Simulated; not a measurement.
We consider 1T (CdI2-type) VBr₂, described by LDA (PAW).

Settings: plane-wave cutoff 520 eV, 12×12×6 k mesh (along the axes of the cell as run), Fermi–Dirac smearing 0.01 eV, spin-polarised start, scalar-relativistic PAW data made under PBE.

The cell is scaled about its equilibrium volume:

Shape and atoms are relaxed at each volume.

| V (Å³/atom) | P (GPa) | direct gap at Γ (eV) | smallest gap on the k mesh (eV) | c (Å) |
|---|---|---|---|---|
| 22.409 | 1.18 | 1.719 | 0.458 | 5.697 |
| 22.876 | 0.53 | 1.723 | 0.515 | 5.778 |
| 23.343 | -0.01 | 1.724 | 0.567 | 5.860 |
| 23.810 | -0.40 | 1.726 | 0.610 | 5.950 |
| 24.276 | -0.68 | 1.726 | 0.646 | 6.046 |

The fundamental gap (0.56 eV at the equilibrium volume, with added k points) lies elsewhere than Γ–Γ.

Note: all V moments are parallel (ferromagnetic order, one formula unit per cell), which was assumed, whereas real VBr₂ orders antiferromagnetically at low temperature, so the gaps belong to the ferromagnetic state; the relaxation could not lower the start's symmetry, so the cell can be a saddle point above a distorted one.

Spin–orbit coupling is not included.
